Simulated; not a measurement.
Start of a relaxation of Ru 7H (hccchhh) (a stacking that need not occur in nature):

```yaml
crystal:
  lattice:
    - [2.69463, 0.00000, 0.00000]
    - [-1.34731, 2.33362, 0.00000]
    - [0.00000, 0.00000, 15.40108]
  atoms:
    - { symbol: Ru, position: [0.00000, 0.00000, 0.00000] }
    - { symbol: Ru, position: [0.66667, 0.33333, 0.14286] }
    - { symbol: Ru, position: [0.33333, 0.66666, 0.28571] }
    - { symbol: Ru, position: [0.00000, 0.00000, 0.42857] }
    - { symbol: Ru, position: [0.66667, 0.33333, 0.57143] }
    - { symbol: Ru, position: [0.00000, 0.00000, 0.71429] }
    - { symbol: Ru, position: [0.66667, 0.33333, 0.85714] }
```

Level of theory: PBE (plane waves to 420 eV, PAW). Scalar-relativistic, without spin–orbit coupling; the runs are not spin-polarised. Its k-point mesh 21×21×3, Fermi–Dirac width 0.05 eV.

Held fixed: nothing of the cell; free forces relaxed under 0.01 eV/Å.

Question: What does it relax into, and how much energy is released?

Answer: The energy falls by 0.061 eV, and the end has space group P-3m1, which the start had and the run cannot lower.

```yaml
crystal:
  lattice:
    - [2.71078, 0.00000, 0.00000]
    - [-1.35539, 2.34761, 0.00000]
    - [0.00000, 0.00000, 15.18167]
  atoms:
    - { symbol: Ru, position: [0.00000, 0.00000, 0.99756] }
    - { symbol: Ru, position: [0.66667, 0.33333, 0.14040] }
    - { symbol: Ru, position: [0.33333, 0.66667, 0.28571] }
    - { symbol: Ru, position: [0.00000, 0.00000, 0.43103] }
    - { symbol: Ru, position: [0.66667, 0.33333, 0.57387] }
    - { symbol: Ru, position: [0.00000, 0.00000, 0.71455] }
    - { symbol: Ru, position: [0.66667, 0.33333, 0.85688] }
```
